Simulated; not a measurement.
## TaS2, thickness series

Base system: TaS2 in the CdI2 type structure (space group P-3m1, No. 164; a = 3.3288 Å, c = 5.7855 Å; layered, stacked along the Cartesian z axis).

Free-standing slabs (3 atom(s) a layer) normal to the stacking axis with 15 Å of vacuum; in-plane cell relaxed.

Level of theory: PBE-D3(BJ), without spin-orbit coupling.

Notes on the quantities. excess energy per area of both faces: slab less bulk energy over the cell's area: twice a surface energy; uncertain by up to 0.2 J/m².

```json
[
 {"variant": "base", "excess energy per area of both faces": "–", "thickness between the outermost nuclei": "–", "shortest interatomic distance": "2.466 Å", "in-plane lattice parameter a": "3.329 Å"},
 {"variant": "1 layer", "excess energy per area of both faces": "0.58 J/m²", "thickness between the outermost nuclei": "3.08 Å", "shortest interatomic distance": "2.471 Å", "in-plane lattice parameter a": "…"},
 {"variant": "2 layers", "excess energy per area of both faces": "0.6 J/m²", "thickness between the outermost nuclei": "…", "shortest interatomic distance": "2.466 Å", "in-plane lattice parameter a": "3.338 Å"},
 {"variant": "3 layers", "excess energy per area of both faces": "0.6 J/m²", "thickness between the outermost nuclei": "14.68 Å", "shortest interatomic distance": "2.465 Å", "in-plane lattice parameter a": "…"},
 {"variant": "4 layers", "excess energy per area of both faces": "0.6 J/m²", "thickness between the outermost nuclei": "20.47 Å", "shortest interatomic distance": "2.465 Å", "in-plane lattice parameter a": "3.334 Å"}
]
```

### Question
What belongs in the blanks?

### Answer

- 1 layer, in-plane lattice parameter a: 3.344 Å
- 2 layers, thickness between the outermost nuclei: 8.90 Å
- 3 layers, in-plane lattice parameter a: 3.335 Å

Slab and bulk use different k-meshes, which limits the precision of the excess energy. All cells hold one TaS2 unit per layer, so the charge density wave that real 1T-TaS2 forms at low temperature is left out: these are values for the undistorted structure. No phonon test of stability was made. The final runs are not spin-polarised. An odd electron count without spin: TaS2.
